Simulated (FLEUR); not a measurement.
Input and output of a self-consistent single point for AlTlF4 (P4/mmm, 6 atoms in the cell) (FLEUR).

Method: LDA (Vosko-Wilk-Nusair), all-electron FLAPW (FLEUR), scalar-relativistic valence in FLEUR.

The change in words: lattice scaled by 0.98. Reference geometry:
```yaml
crystal:
  lattice:
    - [3.63601, 0.00000, 0.00000]
    - [0.00000, 3.63601, 0.00000]
    - [0.00000, 0.00000, 6.30565]
  atoms:
    - { symbol: Al, position: [0.00000, 0.00000, 0.00000] }
    - { symbol: Tl, position: [0.50000, 0.50000, 0.50000] }
    - { symbol: F, position: [0.00000, 0.00000, 0.71859] }
    - { symbol: F, position: [0.00000, 0.00000, 0.28141] }
    - { symbol: F, position: [0.50000, 0.00000, 0.00000] }
    - { symbol: F, position: [0.00000, 0.50000, 0.00000] }
```

Reference input (self-consistent single point, DFT, LDA (Vosko-Wilk-Nusair), all-electron FLAPW (FLEUR), scalar-relativistic valence): Kmax = 4.1 1/bohr; GmaxXC = 16.4 1/bohr; xcFunctional = vwn; jspins = 1; l_soc = F; mode = hist; fermiSmearingEnergy = 0.0001 Htr; mesh (inpgen div1-3) = 9 9 5; inpgen gamma flag = false; Gmax = 16.4 1/bohr; numbands = 0; maxIterBroyd = 15. This run's input differs from it in these lines:

```diff
@@ -3,5 +3,5 @@
 &input film=f /
-6.8710630864 0.0000000000 0.0000000000
-0.0000000000 6.8710630864 0.0000000000
-0.0000000000 0.0000000000 11.9159515377
+6.7336422026 0.0000000000 0.0000000000
+0.0000000000 6.7336422026 0.0000000000
+0.0000000000 0.0000000000 11.6776325070
 1.0
@@ -48,5 +48,5 @@
          <bravaisMatrix>
-            <row-1>    6.8710630864000004     0.0000000000000000     0.0000000000000000</row-1>
-            <row-2>    0.0000000000000000     6.8710630864000004     0.0000000000000000</row-2>
-            <row-3>    0.0000000000000000     0.0000000000000000    11.9159515376999998</row-3>
+            <row-1>    6.7336422025999996     0.0000000000000000     0.0000000000000000</row-1>
+            <row-2>    0.0000000000000000     6.7336422025999996     0.0000000000000000</row-2>
+            <row-3>    0.0000000000000000     0.0000000000000000    11.6776325070000002</row-3>
          </bravaisMatrix>
```

The program printed (abridged):

```
 Iteration:     1   Distance:      14.40756398 me/bohr^3
 Iteration:     2   Distance:      12.72071558 me/bohr^3
 Iteration:     3   Distance:       6.30331152 me/bohr^3
 Iteration:     4   Distance:       5.00964585 me/bohr^3
 Iteration:     5   Distance:       1.50120087 me/bohr^3
   [... 10 lines left out ...]
 Iteration:    16   Distance:       0.00014990 me/bohr^3
 Iteration:    17   Distance:       0.00006488 me/bohr^3
 Iteration:    18   Distance:       0.00002035 me/bohr^3
 Iteration:    19   Distance:       0.00000536 me/bohr^3
 Reset of history
 Run finished successfully
 Stop message:
   Structural relaxation: new displacements generated

[file out, last iteration]
             iter=     20
[...]
          total density-effective poten   -3.6981732853E+04
          total charge density-energy d   -4.2815626588E+02
 Updated energy parameters for spin:           1
[...]
 fermi energy and band-weighting factors:
    0.704586    0.718648

[...]
FERMIE:
          first approx. to ef    (T=0)  :   0.111173 htr   (energy of the highest occ. eigenvalue)
          number of occ. states  (T=0)  :        990
          first approx. to seigv (T=0)  :  -7.779047 htr
          sum of weights of occ. states :  22.000000
          sum of semicore charge        :   0.000000 e
FERHIS:  Fermi-Energy by histogram:
          bandgap                     :   0.158804 htr
   [... lines left out ...]
          charge neutrality (T=0)     :   0.000000    (zero if the highest occ. eigenvalue is "entirely" occupied)
 Direct bandgap for spin            1 :   0.16334912178736211       Htr
 ---->    free energy=                    -20917.5387692242 htr
   [... lines left out ...]
 TOTAL FORCE FOR ATOM TYPE=  2  X=  3.367   Y=  3.367   Z=  5.839
                       FX_TOT= 0.000000 FY_TOT= 0.000000 FZ_TOT= 0.000000
 TOTAL FORCE FOR ATOM TYPE=  3  X=  0.000   Y=  0.000   Z= -3.286
                       FX_TOT= 0.000000 FY_TOT= 0.000000 FZ_TOT=-0.011388
 TOTAL FORCE FOR ATOM TYPE=  4  X=  3.367   Y=  0.000   Z=  0.000
                       FX_TOT= 0.000000 FY_TOT= 0.000000 FZ_TOT= 0.000000
```

The run converged in 19 iterations. FLEUR gives forces in its relaxation mode, with a further iteration, so its stop message speaks of a relaxation. Against the reference run the free energy is nearly the same (within 1 meV/atom), the largest force goes from 0.040 to 0.586 eV/Å and the gap on the mesh goes from 4.369 to 4.321 eV.

The starting cell comes from a database of computed structures (which also holds hypothetical and non-ambient phases and stackings), without a prior relaxation at this level. For this run, on top of that: lattice scaled by 0.98. Spin-orbit coupling is off. Values depend on the basis (sphere radii, cutoffs, local orbitals), which need not be converged.

Cost on one core of a shared machine: roughly 2 min.
